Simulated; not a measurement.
## Response to strain in PbTe

Take PbTe in the rock salt structure (space group Fm-3m, No. 225) as the base.

```
CELL_PARAMETERS angstrom
      0.00000     3.28484     3.28484
      3.28484     0.00000     3.28484
      3.28484     3.28484     0.00000
ATOMIC_POSITIONS crystal
  Te 0.00000 0.00000 0.00000
  Pb 0.50000 0.50000 0.50000
```

Cartesian axes are those of the cell as printed.

Strains are applied to the cell and any free atomic positions relax; under biaxial strain the out-of-plane vector relaxes too.

Calculations: PBE (PAW, scalar-relativistic without spin-orbit coupling).

Candidates:
(a) strain tensor (xx, yy, zz, yz, xz, xy) = (−0.39, +0.73, +0.42, −0.52, −2.39, +0.40) %
(b) biaxial strain −0.23 %, plane normal [111], relaxed out of plane
(c) strain tensor (xx, yy, zz, yz, xz, xy) = (+1.04, −0.63, +2.13, −0.24, +0.06, −0.20) %

Notes on the quantities. energy relative to the base: free energy F.

Q: Order them by energy relative to the base, lowest first.

A: (b) biaxial strain −0.23 %, plane normal [111], relaxed out of plane (+0.1 meV/atom), (a) strain tensor (xx, yy, zz, yz, xz, xy) = (−0.39, +0.73, +0.42, −0.52, −2.39, +0.40) % (+4.9 meV/atom), (c) strain tensor (xx, yy, zz, yz, xz, xy) = (+1.04, −0.63, +2.13, −0.24, +0.06, −0.20) % (+6.6 meV/atom)

Whether these cells are dynamically stable was not tested.
